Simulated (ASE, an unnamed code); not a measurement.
One thermal frame of KZnF3 (cubic perovskite), cell K8Zn8F24, started from the crystal [in the CHGNet run: it stayed crystalline; mean temperature 585 K (target 570 K); density 3.67 g/cm³, volume +10 % from the start crystal's], 570 K, computed in the unnamed code (plane waves, PAW) at several levels on the same positions and k-sampling (Γ only); no spin polarisation or spin-orbit coupling.

Warnings of the HSE06 run: stress exchange threshold loose, stress scf threshold loose. Warnings of the PBE0 run: stress exchange threshold loose, stress scf threshold loose. 

The frame comes from MD with CHGNet (ASE). The base level is PBE (cutoff 420 eV), whose static pressure on this k-sampling is -0.5 GPa. On the run's last frame a denser k-mesh moved the forces by 0.007 eV/Å rms, the static pressure by 0.01 GPa and the free energy by 1 meV/atom, which is about how far such values are converged. That check is the base level's; hybrids converge more slowly with the size of the cell. The hybrids' differences from PBE carry that error too, and no denser mesh was run for them. Cutoffs of the other levels: 500 eV for r2SCAN, the files' default (420 eV for most) otherwise. Volume per atom 14.60 Å³.

```csv
level,static pressure less the base's (GPa),rms force change from the base (eV/Å),gap at the supercell's Γ (eV),cost
PBE,0,0,2.95,(base)
r2SCAN,-4.1,0.05,3.66,about 30 core-seconds (a rough figure)
HSE06,-2.3,0.05,5.23,very roughly 100 core-seconds
PBEsol,-3.6,0.06,2.84,very roughly 6 core-seconds
LDA,-7.8,0.11,2.75,about 6 core-seconds (a rough figure)
PBE0,-2.5,0.05,5.99,very roughly 100 core-seconds
```

The unnamed code is a first-principles code.
